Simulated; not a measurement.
# Zn on wurtzite AlN(10-10)

Surface: wurtzite AlN(10-10), 3x2 cell, 3 double layers, lowest double layer fixed; cell 9.3 x 10.0 Å; about 6 Å thick over the host's atoms, 24 atoms held. All values below come from PBE-D3(BJ) (plane waves to 420 eV, PAW). k mesh 1 x 1 x 1. The slab states were run without spin polarisation. No Hubbard U. A thicker slab, a larger cell or a denser mesh can move such energies by a tenth of an eV or more. Electronic energies at 0 K: ends relaxed, saddle points by climbing-image NEB or a search from the band's top, no zero-point energy. The saddle order of step 1 is not shown. The ends were relaxed from one prepared geometry each.

1. Zn adatom hops from its lowest site to the site near above Al of a lower layer: the path is no single step: it dips on the way, to 0.00 eV against the start (images of the band, not relaxed states; only the highest image climbs, so other tops are lower bounds), and its highest point lies 0.57 eV over the start, 0.57 eV over the lowest state before it and 0.17 eV over the lowest state after it; reaction energy between the relaxed ends +0.40 eV.
2. Zn adatom hops by one surface period along a (3.1 Å): barrier 0.33 eV forward and 0.33 eV back, reaction energy 0.00 eV; a partial Hessian at the top shows one imaginary mode, a soft one (41i cm⁻¹).

Sign convention: final minus initial. Adsorption energies are against the free molecule and the surface state that the step starts from.
